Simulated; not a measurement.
**Ta2O5 (Pbam, No. 55, 14 atoms in the cell; start mp-1104837)**

The numbers are results of r²SCAN (PAW), not measurements.

Run with plane-wave cutoff 560 eV, 6×10×6 k mesh (along the axes of the cell as run), Fermi–Dirac smearing 0.01 eV, scalar-relativistic PAW data made under PBE.

Cell (relaxed at this level):

```yaml
crystal:
  lattice:
    - [6.21087, 0.00000, -0.00001]
    - [0.00000, 3.78771, 0.00000]
    - [-0.00014, 0.00000, 7.32745]
  atoms:
    - { symbol: Ta, position: [0.97983, 0.00000, 0.98870] }
    - { symbol: Ta, position: [0.03089, 0.00000, 0.48871] }
    - { symbol: Ta, position: [0.53088, 0.00000, 0.22674] }
    - { symbol: Ta, position: [0.47983, 0.00000, 0.72674] }
    - { symbol: O, position: [0.95374, 0.50000, 0.95100] }
    - { symbol: O, position: [0.05696, 0.50000, 0.45102] }
    - { symbol: O, position: [0.55697, 0.50000, 0.26442] }
    - { symbol: O, position: [0.45374, 0.50000, 0.76443] }
    - { symbol: O, position: [0.25536, 0.00000, 0.10770] }
    - { symbol: O, position: [0.86582, 0.00000, 0.24782] }
    - { symbol: O, position: [0.75536, 0.00000, 0.60771] }
    - { symbol: O, position: [0.36582, 0.00000, 0.46760] }
    - { symbol: O, position: [0.14490, 0.00000, 0.74782] }
    - { symbol: O, position: [0.64489, 0.00000, 0.96760] }
```

```yaml
band_gap: 2.69 eV (on the SCF k mesh)
direct gap at Γ: 3.78 eV
```

Note: the relaxation could not lower the start's symmetry, so the cell can be a saddle point above a distorted one.

Spin–orbit coupling is not included.

A start named mp-… is a Materials Project structure, which need not be a measured phase.
